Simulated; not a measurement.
A self-consistent single point of Ag₂S (I4mm, 3 atoms in the cell) with the unnamed code.

Method: PBEsol, harder PAW files (source: dft) made with PBE (plane waves; the unnamed code).

```xyz
3
Lattice="0.0000 3.1084 3.1084 3.1084 0.0000 3.1084 3.1084 3.1084 0.0000" Properties=species:S:1:pos:R:3 pbc="T T T"
Ag     4.6626     4.6626     4.6626
Ag     1.5542     1.5542     1.5542
S      0.0000     0.0000     0.0500
```

Reference input (self-consistent single point, DFT, PBEsol, plane waves, default PAW files made with PBE): basis.ecutwfc = 420 eV; kpoints.mp_grid.grid = 9 9 9; hamiltonian.xc = pbesol; hamiltonian.pseudopotentials = {kind: paw} (the program's default PAW files); scf.occupations.method = fermi_dirac; scf.occupations.width = 0.1 eV. This run's input differs from it in these lines:

Unnamed-code input:
```diff
@@ -10,3 +10,3 @@
 basis:
-  ecutwfc: 420.0 eV
+  ecutwfc: 610.0 eV
 kpoints:
@@ -15,3 +15,3 @@
   xc: pbesol
-  pseudopotentials: { kind: paw }
+  pseudopotentials: { kind: paw, source: dft }
 scf:
```

Output, abridged:

```
SCF iter   1: F=—  HF=-15957.222584 eV  |F-HF|=—  |Δ(HF+E_count)|=         —  Δρ=2.12e-2  dr2=2.89e-1  ethr=3.10e-3  ⟨swp⟩=6.1  Hψ=9870  notcnv=0
all-band conjugate gradients solve this SCF's bands
preconditioner: auto → Kerker (q_TF=auto, 2.590 Å⁻¹)
SCF iter   2: F=—  HF=-15957.151775 eV  |F-HF|=—  |Δ(HF+E_count)|=   7.08e-2  Δρ=1.05e-2  dr2=5.30e-2  ethr=6.57e-4  ⟨swp⟩=2.0  Hψ=3728  notcnv=0  defer=5
   [... lines left out ...]
SCF iter   5: F=—  HF=-15957.132905 eV  |F-HF|=—  |Δ(HF+E_count)|=   7.53e-5  Δρ=2.54e-4  dr2=5.54e-5  ethr=1.29e-6  ⟨swp⟩=2.2  Hψ=3460  notcnv=0  defer=5
SCF iter   6: F=—  HF=-15957.132926 eV  |F-HF|=—  |Δ(HF+E_count)|=   2.13e-5  Δρ=1.08e-4  dr2=1.24e-5  ethr=1.26e-7  ⟨swp⟩=2.3  Hψ=3462  notcnv=0  defer=5
SCF iter   7: F=—  HF=-15957.132930 eV  |F-HF|=—  |Δ(HF+E_count)|=   3.98e-6  Δρ=3.65e-5  dr2=9.65e-7  ethr=2.82e-8  ⟨swp⟩=2.0  Hψ=2999  notcnv=0  defer=5
SCF iter   8: F=-15957.132931 eV  HF=-15957.132931 eV  |F-HF|=1.88e-8  |Δ(HF+E_count)|=   7.51e-7  Δρ=1.38e-5  dr2=9.78e-8  ethr=2.27e-10  ⟨swp⟩=4.1  Hψ=9611  notcnv=0
SCF 1 converged in 8 iterations: F = -15957.132931 eV  dr2 = 9.78e-8
Free energy (F): -15957.132931 eV
Internal energy: -15957.123796 eV  (E = F + TS)
E sigma→0 (E₀):  -15957.128364 eV
Entropy (-TS):   -0.009135 eV (-3.045 meV/atom)
Fermi energy:    12.312218 eV
--- Forces (eV/Å), atoms counted from 1 ---
  atom   1  Ag     0.00000000     0.00000000    -0.01400789
  atom   2  Ag    -0.00000000    -0.00000000    -0.01400789
  atom   3  S      0.00000000     0.00000000     0.02799009
--- Stress (GPa, compression-positive) ---
       -4.233357       0.000000       0.000000
        0.000000      -4.233357      -0.000000
        0.000000      -0.000000      -4.288671
  P = ⅓ Tr σ = -4.2518 GPa (-42.518 kbar)
  The stress holds the Pulay correction. Without it, at fixed plane waves, as pw.x and ABINIT print it: P = -4.2564 GPa
```

The run converged in 8 iterations. Against the reference run the pressure moves little (-4.27 to -4.25 GPa) and the largest force stays at 0.028 eV/Å.

The starting cell comes from a database of computed structures (which also holds hypothetical and non-ambient phases and stackings), without a prior relaxation at this level. Its lattice was rescaled by up to half a per cent. It is an idealised cubic antifluorite cell, not the monoclinic phase (acanthite) that Ag₂S takes at room temperature. The S atom was moved a little off its site on purpose, which lowers the symmetry to I4mm. The unnamed code's pressure includes its estimate of the finite-basis (Pulay) stress. The run gives no clean gap (levels at the Fermi energy touch, overlap or are partly filled at this smearing), which alone does not show that the compound is a metal.
